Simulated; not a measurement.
## Pt at 300 K

System: Pt (fcc), cell Pt32, begun in the crystal structure, held near 2 GPa [in the run: it stayed crystalline; mean temperature 281 K (target 300 K); density 20.65 g/cm³, volume +4 % from the start crystal's].

Level of theory: PBE (plane waves, PAW).

* **number of atoms**: 32
* **time step**: 4.0 fs; target pressure 2 GPa
* **sampled time**: 5.5 ps (NVE); in preparation the cell's shape was held
* **plane-wave cutoff**: 420 eV
* **k-points**: 2x2x2 mesh shifted by half a step
* **Fermi-Dirac width**: 0.086 eV
* **spin**: not polarised; no spin-orbit coupling

| Property | Result |
|---|---|
| mean temperature | 281 K |
| mean pressure | 1.71 GPa |
| volume per atom | 15.7 Å³ |
| density | 20.65 g/cm³ |
| first peak of g(r) | 2.81 Å, height 9.6 |
| first minimum of g(r) | near 3.4 Å (within a stretch where g is nil) |
| coordination of Pt (bonds up to Pt-Pt 3.38 Å) | 12.00 (12-fold 100 %) |
| Pt-Pt-Pt angle | mean 98°, spread 36° |
| state | no diffusion is seen within 5.5 ps, and the crystal keeps its order |
| mean vibrational (phonon) frequency | 3.4 THz |
| list of vibrational (phonon) peaks (above a quarter of the tallest; of peaks within two resolution widths the taller alone) | 2.9, 4.4 THz (resolution 0.5 THz) |

Preparation at the same level, by Langevin dynamics: warm 0.16 ps from 600 K to 300 K; settle 1.10 ps at 300 K, volume free; hold 0.24 ps at 300 K. A crystal that survives a few picoseconds in a small periodic cell needn't be the stable phase at this temperature. On the run's last frame a denser k-mesh moved the forces by 0.030 eV/Å rms, the static pressure by 0.35 GPa and the free energy by -3 meV/atom, which is about how far such values are converged. Warnings of the run: stress scf threshold loose, symmetry auto disabled.

The cell is small and the run short, so the averages carry size and sampling errors.
